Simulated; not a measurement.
The parent structure is HgS in the zinc blende structure (space group F-43m, No. 216; a = 5.928 Å).

All numbers come from DFT with r2SCAN, PAW potentials and a 500 eV plane-wave cutoff, no spin-orbit coupling.

For the base:

```
Property               Value
-------------------  -------
Lattice parameter a  5.928 Å
Band gap                zero
```

The change: every Hg is replaced by Zn; the structure is relaxed again.

Q: Estimate the effect on the lattice parameter a, electron mass, band gap and hole mass.

A: The lattice parameter a drops by 0.539 Å to 5.389 Å; the electron mass comes out as 0.19 mₑ (at Γ); the band gap goes from zero to 2.70 eV; the hole mass (degenerate bands, along [100]) comes out as 0.21, 0.68, 0.68 mₑ (at Γ).

With Hg present, leaving out spin-orbit coupling can change the band edges. Effective masses come from finite differences of ±0.01 Å⁻¹. No phonon test of stability was made. All final runs are without spin polarisation. The zero or small gap of HgS can change with the level of theory.
